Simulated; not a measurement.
Base system: PtS$_{2}$ in the CdI2 type structure (space group P-3m1, No. 164; a = 3.584 Å, c = 4.657 Å; layered, stacked along the Cartesian z axis). Axes: x lies along a and z along c of the hexagonal cell.

Level of theory: PBE-D3(BJ), PAW, 420 eV (without spin-orbit coupling).

Strains are applied to the cell and any free atomic positions relax; under biaxial strain the out-of-plane vector relaxes too.

One change was made to it. Results:

```tsv
quantity	base	after
band gap	zero	0.32 eV
shortest interatomic distance	2.395 Å	2.377 Å
pressure (mean of the normal stresses, compression positive)	0.0 GPa	4.0 GPa
```

Q: Which of these changes matches the shifts?
A) biaxial strain −2.50 %, plane normal [001], relaxed out of plane
B) biaxial strain −2.00 %, plane normal [001], relaxed out of plane
C) biaxial strain +2.50 %, plane normal [001], relaxed out of plane

A: A, biaxial strain −2.50 %, plane normal [001], relaxed out of plane. For comparison, the band gap in the other runs: biaxial strain +2.50 %, plane normal [001], relaxed out of plane gives zero; biaxial strain −2.00 %, plane normal [001], relaxed out of plane gives 0.25 eV.

With Pt present, leaving out spin-orbit coupling can change the band edges. Whether these cells are dynamically stable was not tested. All final runs are without spin polarisation. The zero or small gap of PtS2 can change with the level of theory.
